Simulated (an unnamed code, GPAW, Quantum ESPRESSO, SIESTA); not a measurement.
**a (100) slab of KZnF3 (cut from a parent of space group no. 221; 10 atoms in the cell) computed with different codes at matched settings**

Self-consistent single point, at a second geometry (atoms moved at random). First geometry:

```xyz
10
Lattice="4.0308 0.0000 0.0000 0.0000 4.0308 0.0000 0.0000 0.0000 18.0711" Properties=species:S:1:pos:R:3 pbc="T T T"
K      0.0000     0.0000     8.0237
K      0.0000     0.0000    12.0711
Zn     2.0154     2.0154     6.0000
Zn     2.0154     2.0154    10.0474
F      2.0154     2.0154     8.0237
F      0.0000     2.0154     6.0000
F      2.0154     0.0000     6.0000
F      2.0154     2.0154    12.0711
F      0.0000     2.0154    10.0474
F      2.0154     0.0000    10.0474
```

Second geometry:
```yaml
crystal:
  lattice:
    - [4.03083, 0.00000, 0.00000]
    - [0.00000, 4.03083, 0.00000]
    - [0.00000, 0.00000, 18.07110]
  atoms:
    - { symbol: K, position: [0.01038, 0.99849, 0.44159] }
    - { symbol: K, position: [0.00217, 0.99520, 0.66499] }
    - { symbol: Zn, position: [0.50546, 0.51007, 0.32982] }
    - { symbol: Zn, position: [0.50045, 0.49002, 0.55567] }
    - { symbol: F, position: [0.49917, 0.49062, 0.44569] }
    - { symbol: F, position: [0.98957, 0.50086, 0.33331] }
    - { symbol: F, position: [0.50919, 0.99838, 0.33254] }
    - { symbol: F, position: [0.48596, 0.50184, 0.66703] }
    - { symbol: F, position: [0.99437, 0.51904, 0.56091] }
    - { symbol: F, position: [0.50328, 0.99547, 0.55646] }
```

Shared settings, as the unnamed code writes them: kpoints.mp_grid.grid = 4 4 1; scf.occupations.method = gaussian; scf.occupations.width = 0.2 eV. Potentials and cutoffs stand in the table.

```csv
code,model,ΔF from the first geometry (meV/atom),largest force (eV/Å),gap on the mesh (eV),cutoff
Quantum ESPRESSO,"PBE, PseudoDojo stringent norm-conserving (PBE) pseudopotentials",12.6,1.018,2.244,85 Ry
GPAW,"PBE, GPAW PAW datasets PBE (gpaw-data 1.0.1)",13.0,1.041,–,950 eV
SIESTA,"GGA PBE, numerical atomic orbitals TZP, PseudoDojo PBE standard norm-conserving potentials (rewritten from UPF to PSML)",12.1,1.075,2.719,grid 350 Ry
unnamed code,"PBE, PAW files",12.7,1.011,2.113,420 eV
```

Size of the force on each atom (eV/Å): Sizes of forces hide their directions.

```csv
code,K1,K2,Zn3,Zn4,F5,F6,F7,F8,F9,F10
Quantum ESPRESSO,0.255,0.048,1.018,0.818,0.833,0.790,0.568,0.456,0.451,0.215
GPAW,0.260,0.046,1.041,0.818,0.850,0.839,0.600,0.513,0.459,0.217
SIESTA,0.257,0.216,1.075,0.820,0.865,0.802,0.558,0.547,0.464,0.228
unnamed code,0.256,0.045,1.011,0.815,0.843,0.810,0.582,0.499,0.453,0.215
```

A dash marks a value that a program does not give, or that is left out as unsure.

No gap is tabulated for GPAW: it is not read from that output, or partly filled or unconverged empty levels leave it unsure.

Gaps are read on the mesh.

On the unnamed code's run: spin polarisation is off, though cut faces can carry moments; a gap of a slab can lie between surface states. The two faces of this cut differ, and no dipole correction was used.

The spread over the programs that give each value: ΔF from the first geometry within 0.9 meV/atom; largest force within 0.064 eV/Å; gap on the mesh within 0.606 eV.

SIESTA uses small atom-centred bases, whose incompleteness enters pressures, forces and empty levels differently from a plane-wave cutoff. In the gap, SIESTA (by 0.540) lies more than 0.12 eV from the median of the plane-wave programs. In the force vectors, SIESTA (by 0.187) lies more than 0.08 eV/Å from the median of the plane-wave programs.

The starting cell comes from a database of computed structures (which also holds hypothetical and non-ambient phases and stackings), without a prior relaxation at this level. The slab is cut from that crystal, and its faces are unrelaxed. Its lattice was rescaled in the plane by a random factor within 2.5 % of one. For this run, on top of that: atoms moved at random.

Left out of this page: CP2K (unsound by tests on forces, stress, charge or solver warnings).

Keys are those of the unnamed code.
